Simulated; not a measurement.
Take Bi2Se3 in the Bi2Te3 type structure (space group R-3m, No. 166; a = 4.082 Å, c = 27.664 Å (hexagonal axes)) as the base.

Method: PBEsol-D3(BJ) (plane waves to 420 eV, PAW, no spin-orbit coupling), earlier PAW set.

Base values:

| Quantity | Result |
|---|---|
| Band gap | zero |
| Volume per atom | 26.61 Å³ |

One thing is altered: the layers are restacked (two layers a cell, second turned by 180° and shifted by a/√3 one way, start P6_3mc; a/√3 is a third of the long diagonal of a hexagonal layer's cell, and shifts in brackets are in units of the in-plane vectors) and relaxed.

Starting cell:

```xyz
10
Lattice="-2.0408 -3.5347 0.0000 -2.0408 3.5347 0.0000 0.0000 0.0000 -18.4427" Properties=species:S:1:pos:R:3 pbc="T T T"
Se    -2.0408     1.1782     0.0000
Bi    -2.0408    -1.1782   -16.8660
Se     0.0000     0.0000   -14.9703
Bi    -2.0408     1.1782   -13.0746
Se    -2.0408    -1.1782   -11.4979
Se    -2.0408     3.5347    -9.2214
Bi    -2.0408    -1.1782    -7.6447
Se    -2.0408     1.1782    -5.7490
Bi    -2.0408    -3.5347    -3.8533
Se    -2.0408    -1.1782    -2.2766
```

### Question
How does this affect the band gap, gap character and volume per atom?

### Answer
The band gap goes from zero to 0.19 eV; the gap character (in this cell's own zone, which can be folded) is direct at Γ; the volume per atom increases by 0.28 Å³ to 26.89 Å³.

Spin-orbit coupling, missing from the scalar runs, can matter with Bi. Whether these cells are dynamically stable was not tested. All final runs are without spin polarisation. Gaps under 0.05 eV, about the width of the smearing, are given as zero. A zero or small gap of Bi2Se3 can be the functional's error rather than a property of the material. Labels are those of the standard path for the cell's own space group.

The program is an electronic-structure code.
